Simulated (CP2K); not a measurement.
A self-consistent single point of Hf (Fm-3m, 1 atom in the cell) with CP2K.

Method: PBEsol, GPW, DZVP-MOLOPT-SR-GTH basis, GTH-PBE potentials (GTH_POTENTIALS) (CP2K).

```yaml
crystal:
  lattice:
    - [3.13955, 0.00000, 0.00000]
    - [1.56978, 2.71893, 0.00000]
    - [1.56978, 0.90631, 2.56344]
  atoms:
    - { symbol: Hf, position: [0.00000, 0.00000, 0.00000] }
```

Reference input (self-consistent single point, DFT LDA (Pade form), GPW, DZVP-MOLOPT-SR-GTH basis, GTH-PADE potentials (GTH_POTENTIALS)): CUTOFF = 500 Ry; REL_CUTOFF = 40 Ry; SMEAR/METHOD = FERMI_DIRAC; ELECTRONIC_TEMPERATURE = 580.23 K; KPOINTS/SCHEME = MONKHORST-PACK 13 13 13; XC_FUNCTIONAL = PADE; Hf/BASIS_SET = DZVP-MOLOPT-SR-GTH; Hf/POTENTIAL = GTH-PADE-q12; METHOD = GPW; EPS_DEFAULT = 1e-10; NGRIDS = 5; SCF_GUESS = ATOMIC. This run's input differs from it in these lines:

```diff
@@ -43,3 +43,6 @@
     &XC
-      &XC_FUNCTIONAL PADE
+      &XC_FUNCTIONAL
+        &PBE
+          PARAMETRIZATION PBESOL
+        &END PBE
       &END XC_FUNCTIONAL
@@ -73,3 +76,3 @@
       BASIS_SET DZVP-MOLOPT-SR-GTH
-      POTENTIAL GTH-PADE-q12
+      POTENTIAL GTH-PBE-q12
     &END KIND
```

Output, abridged:

```
 SCF WAVEFUNCTION OPTIMIZATION

  Step     Update method      Time    Convergence         Total energy    Change
     1 NoMix/Diag. 0.30E+00      -     1.37523713       -49.4163891293 -4.94E+01
     2 Broy./Diag. 0.30E+00      -     0.01825717       -49.5586221163 -1.42E-01
     3 Broy./Diag. 0.30E+00      -     0.05335820       -49.2593067838  2.99E-01
     4 Broy./Diag. 0.30E+00      -     0.00136073       -49.1553065501  1.04E-01
     5 Broy./Diag. 0.30E+00      -     0.00097491       -49.1635519437 -8.25E-03
     6 Broy./Diag. 0.30E+00      -     0.00003298       -49.1648348051 -1.28E-03
     7 Broy./Diag. 0.30E+00      -     0.00001626       -49.1648758598 -4.11E-05
     8 Broy./Diag. 0.30E+00      -     0.00000313       -49.1648356814  4.02E-05
     9 Broy./Diag. 0.30E+00      -     0.00000228       -49.1648108164  2.49E-05
    10 Broy./Diag. 0.30E+00      -     0.00000004       -49.1648083576  2.46E-06
  *** SCF run converged in    10 steps ***

  Overlap energy of the core charge distribution:               0.00000000000992
  Self energy of the core charge distribution:                -72.53866074185437
  Core Hamiltonian energy:                                     15.54326707792931
  Hartree energy:                                              13.85251704057671
  Exchange-correlation energy:                                 -6.02151155099798
  Electronic entropic energy:                                  -0.00042018319711
  Fermi energy:                                                 0.39079073150174

  Total energy:                                               -49.16480835755166
  Total energy (extrapolated to T->0):                        -49.16459826595311

   [... lines left out ...]

 STRESS| Analytical stress tensor [bar]
 STRESS|                        x                   y                   z
 STRESS|      x        1.42526297005E+04   4.81954661147E+00   3.40793784682E+00
 STRESS|      y        4.81954661147E+00   1.42468455944E+04   2.03247347369E+00
 STRESS|      z        3.40793784682E+00   2.03247347369E+00   1.42457280509E+04
 STRESS| 1/3 Trace                                             1.42484011153E+04
```

The run converged in 10 iterations. Against the reference run the pressure goes from -10.66 to 1.42 GPa.

The starting cell comes from a database of published, mostly measured structures (it also holds non-ambient and calculated ones), without a prior relaxation at this level. Values carry the incompleteness of an atom-centred basis. The potentials were made for another functional than the one used.

Cost on one core of a shared machine: roughly 3 min.
